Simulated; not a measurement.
An input (plane-wave PAW DFT at the PBE level (420 eV), spin-orbit coupling left out):

Input:
```yaml
crystal:
  lattice:
    - [0, 2.4380445425, 2.4380445425]
    - [2.4380445425, 0, 2.4380445425]
    - [2.4380445425, 2.4380445425, 0]
  atoms:
    - { symbol: S, position: [0.25, 0.25, 0.25] }
    - { symbol: Be, position: [0, 0, 0] }
basis: { ecutwfc: 420, ecutrho_ratio: 4, xc_grid: 2, fft_grid_basis: typed }
kpoints: { mp_grid: { grid: [12, 12, 12] } }
hamiltonian:
  xc: pbe
  dispersion: none
  pseudopotentials: { kind: paw }
scf: { occupations: { method: fermi_dirac, width: 0.05 }, convergence: { dr2_threshold: 0.0000000002 } }
output: { forces: true, stress: true }
checkpoint: { write: state.ck, write_every: 1000 }
```

### Question
Which set-up lines will the program print for symmetry, k-points, plane waves at Γ and bands?

### Answer
Space group F-43m (ITA 216) with 24 operations, k-points 72 of 1728, 537 plane waves at Γ, 8 bands.

A substituted structure can be a hypothetical phase: it was relaxed in the symmetry of its start and not tested for stability.
